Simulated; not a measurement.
## By hand: formation energy of Mg2Fe (Fm-3m) from the elements

Subject: the formation energy of Mg2Fe (Fm-3m) from the elements. Reaction: 2 Mg (hcp) + Fe (bcc) → Mg2Fe (Fm-3m). The sign is products less reactants. The value is per atom of the solid.

Mg2Fe (Fm-3m), 3 atoms in the cell; this is a structure built by hand that this text hasn't matched to a measured one; spin state with PBE: net moment 2.4 μB a cell. Conventional cell: a = b = c = 6.370 Å, α = β = γ = 90.00°.

Fe (bcc, Im-3m), 1 atom in the cell; spin state with PBE: net moment 2.2 μB a cell.

Setting: static, neutral cells (PAW) whose structures rest at the PBE level. The program runs with its default PAW set. Other levels take these structures. The lattices are those relaxed with PBE, so at other levels the solids can be strained. A dispersion term (D3(BJ), or D4 for r2SCAN) was computed beside these levels and is taken off wherever the name lacks it. No search over spin orders was made beyond those shown. Where moments are parallel, another order may lie lower. The state moves with the level: Mg2Fe (Fm-3m) has a net moment of 2.6 μB with r2SCAN and 2.4 μB with PBE; Fe (bcc) has a net moment of 2.6 μB with r2SCAN and 2.2 μB with PBE.

Total energies of the cells in eV, at zero smearing width. They compare only within one column; the weights balance every element.

| cell | atoms | weight | r2SCAN |
|---|---|---|---|
| Mg2Fe (Fm-3m) | 3 | +1 | -8336.80556 |
| Mg (hcp) | 2 | −1 | -3852.81142 |
| Fe (bcc) | 1 | −1 | -4485.88384 |

r2SCAN: (-8336.80556) − (-3852.81142) − (-4485.88384) = 1.890 eV; dividing by 3 atoms gives 0.63 eV/atom.

What follows from the r2SCAN value: A formula unit of Mg2Fe has 3 atoms, so it forms with 0.6299 × 3 = 1.890 eV, or 182.4 kJ/mol at 96.485 kJ/mol per eV.
